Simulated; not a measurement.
The parent structure is SnO₂ in the rutile structure (space group P4_2/mnm, No. 136).

```yaml
crystal:
  lattice:
    - [4.76918, 0.00000, 0.00000]
    - [0.00000, 4.76918, 0.00000]
    - [0.00000, 0.00000, 3.21200]
  atoms:
    - { symbol: Sn, position: [0.00000, 0.00000, 0.00000] }
    - { symbol: Sn, position: [0.50000, 0.50000, 0.50000] }
    - { symbol: O, position: [0.30627, 0.30627, 0.00000] }
    - { symbol: O, position: [0.80627, 0.19373, 0.50000] }
    - { symbol: O, position: [0.19373, 0.80627, 0.50000] }
    - { symbol: O, position: [0.69373, 0.69373, 0.00000] }
```

Cartesian axes are those of the cell as printed.

Method: PBEsol (plane waves to 420 eV, PAW, no spin-orbit coupling).

For the base:

- Valence-band top at Γ: 0.00, -0.77, -0.77 eV
- Shortest interatomic distance: 2.066 Å
- Band gap: 0.92 eV
- Electron mass: 0.17 mₑ along c, 0.19 mₑ across (at Γ)

Perturbation: uniaxial strain ε_xx = −1.20 %, all other strain components held at zero, atoms relaxed at fixed cell.

Task: What does the calculation give for the valence-band top at Γ after the change?

Result: The valence-band top at Γ (three highest levels, from the VBM) becomes 0.00, -0.75, -0.80 eV (base: 0.00, -0.77, -0.77 eV).

Task: What does the calculation give for the shortest interatomic distance after the change?

Result: The shortest interatomic distance shrinks by 0.0133 Å (2.066 Å → 2.052 Å).

Task: Predict the new band gap.

Result: The band gap grows by 0.116 eV to 1.03 eV.

Task: What happens to the electron mass?

Result: The electron mass becomes 0.17 mₑ along z, 0.19 mₑ across (at Γ) (base: 0.17 mₑ along c, 0.19 mₑ across (at Γ)).

Task: Predict the new energy relative to the base.

Result: The energy increases by 1.3 meV/atom.

Masses are band curvatures over ±0.01 Å⁻¹ around the edge. Semilocal Kohn–Sham gaps tend to fall short of experiment. No phonon test of stability was made.

The program is a first-principles code.
